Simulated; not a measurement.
**A computed series for ZnS: pressure series**

Consider ZnS in the wurtzite structure (space group P6_3mc, No. 186).

```cif
data_S2Zn2
_chemical_formula_sum 'Zn2 S2'
_space_group_name_H-M_alt 'P 1'
_space_group_IT_number 1
_cell_length_a 3.80610
_cell_length_b 3.80610
_cell_length_c 6.24474
_cell_angle_alpha 90.000
_cell_angle_beta 90.000
_cell_angle_gamma 120.000
loop_
_space_group_symop_operation_xyz
  'x, y, z'
loop_
_atom_site_label
_atom_site_type_symbol
_atom_site_fract_x
_atom_site_fract_y
_atom_site_fract_z
_atom_site_occupancy
Zn1 Zn 0.66667 0.33333 0.99975 1
Zn2 Zn 0.33333 0.66667 0.49975 1
S1 S 0.66667 0.33333 0.62545 1
S2 S 0.33333 0.66667 0.12545 1
```

Cell and atoms are relaxed at each pressure.

Computed with r2SCAN (PAW, no SOC).

```
P (GPa)  V (Å³/atom)
-------  -----------
-1.99         20.122
-0.99         19.843
2.99          18.905
6.99          18.155
14.99         17.006
30.00         15.523
50.00         14.201
75.00         13.025
100.00        12.103
```

A third-order Birch–Murnaghan fit to these points gives V₀ = 19.55 Å³/atom, B₀ = 86 GPa and B₀′ = 3.8. These are parameters of a fit over the whole range up to 100 GPa, which is too stiff near zero pressure: the volumes between -1.99 and 2.99 GPa alone give a lower bulk modulus. At pressure 100 GPa the volume is 61.9 % of V₀.

Between the base and pressure 7 GPa the gap moves from 2.78 eV to 3.13 eV, a mean slope of 51 meV/GPa.

Load acts through the strain it causes; cell and atoms are relaxed under it. Whether these cells are dynamically stable was not tested. Tetrahedral semiconductors of this kind turn to denser phases somewhere between about 1 and 50 GPa; those were not computed, so compressed cells here can lie past the real transition.
